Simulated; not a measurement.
System: Pd-vacancy pair (Pd on one host Ru site, one Ru site vacant) in hcp Ru (neutral cell). The step: direct exchange of Pd with the vacancy (Pd-vacancy distance between ideal sites 2.72 Å throughout); the atom moves 2.63 Å along (-0.97, 0.00, 0.00) of the unit cell; the moving atom starts with neighbours 4 Ru at 2.69, 2 Ru at 2.70, Ru at 2.73, 2 Ru at 2.76, Ru at 2.77, Ru at 2.79 Å and ends with 4 Ru at 2.69, 2 Ru at 2.70, Ru at 2.73, 2 Ru at 2.76, Ru at 2.77, Ru at 2.79 Å. DFT values are from the program (plane-wave PAW, 420 eV unless said) in a cell of 36 host sites, spin-restricted, static, with no finite-size correction. Forms of the defect that were not tried may lie lower. The start lies 0.11 eV above the lowest site run (PBE). For the PBE band: the saddle point's order was not checked, and it lies on a symmetry element of the cell, where a band can be held.

```tsv
Level	Forward barrier (eV)	Cost of the band or of the saddle's single point
CHGNet universal potential (has no charge state), its own band	0.44	-
PBE, a 2×2×2 k-point mesh shifted by half a step along c, band relaxed	1.67	very roughly 21 core-minutes
PBE, a 4×4×4 k-point mesh shifted by half a step along c, same geometries	1.60	about 8 core-minutes (a rough figure)
r2SCAN at 500 eV, a 2×2×2 k-point mesh shifted by half a step along c, same geometries	(withheld)	around 4 core-minutes (rough)
```

**Question.** Fill in the missing entries.

**Answer.** 
- r2SCAN at 500 eV, a 2×2×2 k-point mesh shifted by half a step along c, same geometries, Forward barrier (eV): 1.65

The program is a code for electronic structure.
